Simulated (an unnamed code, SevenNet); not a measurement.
For VSi2 (run as P6₄22, No. 181, with SevenNet-l3i5 and as its mirror image P6₂22, No. 180, with r²SCAN+rVV10; the two forms are equivalent in energy and lattice constants), the machine-learned potential SevenNet-l3i5 (trained on PBE and PBE+U data) gives:

- lattice constant a = 4.568 Å
- c axis length = 6.363 Å

What does r²SCAN+rVV10 (unnamed code, plane waves, PAW) give for the same quantities?


- lattice constant a: 4.525 Å (falls by 0.9 %)
- lattice parameter c: 6.321 Å (falls by 0.7 %)

Changes are worked out from the printed values.

Unless a cell is named, each level is at its own relaxed cell (SevenNet-l3i5 12.77, r²SCAN+rVV10 12.45 Å³/atom).

The crystal itself was run without spin with r²SCAN+rVV10; a magnetic state was not tried in these runs.

The unnamed code's density-functional and Hartree–Fock values are scalar-relativistic unless marked +SOC, with PAW data made under PBE.
